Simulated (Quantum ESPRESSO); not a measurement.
## Quick settings and what they miss: a (001) slab of V (cut from a parent of space group no. 229; 8 atoms in the cell)

Self-consistent single point.

```xyz
8
Lattice="3.0206 0.0000 0.0000 0.0000 3.0206 0.0000 0.0000 0.0000 20.4384" Properties=species:S:1:pos:R:3 pbc="T T T"
V      0.0000     0.0000     6.4912
V      1.5103     1.5103     5.0000
V      0.0000     0.0000     9.4736
V      1.5103     1.5103     7.9824
V      0.0000     0.0000    12.4560
V      1.5103     1.5103    10.9648
V      0.0000     0.0000    15.4384
V      1.5103     1.5103    13.9472
```

Method of the run: PBE, SSSP 1.1.2 efficiency (PBE) pseudopotentials (plane waves; Quantum ESPRESSO).

Base settings: ecutwfc = 50 Ry; ecutrho = 400 Ry; occupations = smearing; smearing = marzari-vanderbilt; degauss = 0.019992 Ry; potentials = {V: v_pbe_v1.4.uspp.F.UPF}; K_POINTS = automatic 7 7 1 0 0 0; conv_thr = 1e-11 Ry; mixing_beta = 0.5.

Tight run (finer mesh or higher cutoff; not a proven limit): ecutwfc: 50 Ry → 70 Ry; ecutrho: 400 Ry → 560 Ry; conv_thr: 1e-11 Ry → 7.3e-11 Ry; K_POINTS: automatic 7 7 1 0 0 0 → automatic 10 10 1 0 0 0. It gave Fermi level (on the code's own zero) 8.23 eV; pressure averaged over the cell with its vacuum -5.09 GPa; largest force (vector length) 1.104 eV/Å.

Quick runs, as changes from the base:
- A: the base itself
- B: ecutwfc: 50 Ry → 35 Ry; ecutrho: 400 Ry → 280 Ry; smearing: marzari-vanderbilt → methfessel-paxton; degauss: 0.019992 Ry → 0.036749 Ry; conv_thr: 1e-11 Ry → 7.3e-06 Ry; pseudopotentials: {V: v_pbe_v1.4.uspp.F.UPF} → {V: v_lda_v1.4.uspp.F.UPF}; K_POINTS: automatic 7 7 1 0 0 0 → automatic 8 8 1 0 0 0 [LDA (PZ)]
- C: ecutwfc: 50 Ry → 40 Ry; ecutrho: 400 Ry → 320 Ry; smearing: marzari-vanderbilt → gaussian; degauss: 0.019992 Ry → 0.0147 Ry; conv_thr: 1e-11 Ry → 7.3e-05 Ry; pseudopotentials: {V: v_pbe_v1.4.uspp.F.UPF} → {V: v_lda_v1.4.uspp.F.UPF}; K_POINTS: automatic 7 7 1 0 0 0 → automatic 6 6 1 0 0 0 [LDA (PZ)]
- D: ecutwfc: 50 Ry → 25 Ry; ecutrho: 400 Ry → 200 Ry; conv_thr: 1e-11 Ry → 7.3e-06 Ry; K_POINTS: automatic 7 7 1 0 0 0 → automatic 8 8 1 0 0 0
- E: ecutwfc: 50 Ry → 30 Ry; ecutrho: 400 Ry → 240 Ry; degauss: 0.019992 Ry → 0.036749 Ry; K_POINTS: automatic 7 7 1 0 0 0 → automatic 3 3 1 0 0 0
- F: ecutwfc: 50 Ry → 40 Ry; ecutrho: 400 Ry → 320 Ry; degauss: 0.019992 Ry → 0.0099958 Ry; K_POINTS: automatic 7 7 1 0 0 0 → automatic 2 2 1 0 0 0

Energies are extrapolated to zero smearing width, which holds to low order in the width alone (under cold and Methfessel-Paxton smearing the free energy itself is taken).

Dashes: energy of B, C, another energy zero.

† marks runs with another functional, U, potentials or spin treatment: their distance from the tight run is not a convergence error alone.

The count of work is k-points × plane waves × bands × iterations; it is no time. Core times come from one kind of shared machine and are given to one figure; runs under 30 s give none.

The starting cell comes from a database of computed structures (which also holds hypothetical and non-ambient phases and stackings), without a prior relaxation at this level. The slab is cut from that crystal, and its faces are unrelaxed. Its lattice was rescaled in the plane by a random factor within 2.5 % of one. Spin polarisation is off. In the base run, forces exceed 1 eV/Å.

```
run  energy less tight (meV/atom)  largest miss in a force vector (eV/Å)  count of work / tight  core time / tight (rough)
---  ----------------------------  -------------------------------------  ---------------------  -------------------------
A                            -1.4                                  0.038                   0.35                        0.4
B†                              –                                  0.645                   0.19                        0.2
C†                              –                                  0.633                   0.13                        0.1
D                          1001.9                                  0.229                   0.11                       0.08
E                           125.1                                  0.130                  0.049                       0.06
F                           184.8                                  0.801                  0.084                        0.1
```

Among the runs at the tight run's level, the energy misses run from 1.4 to 1001.9 meV/atom.
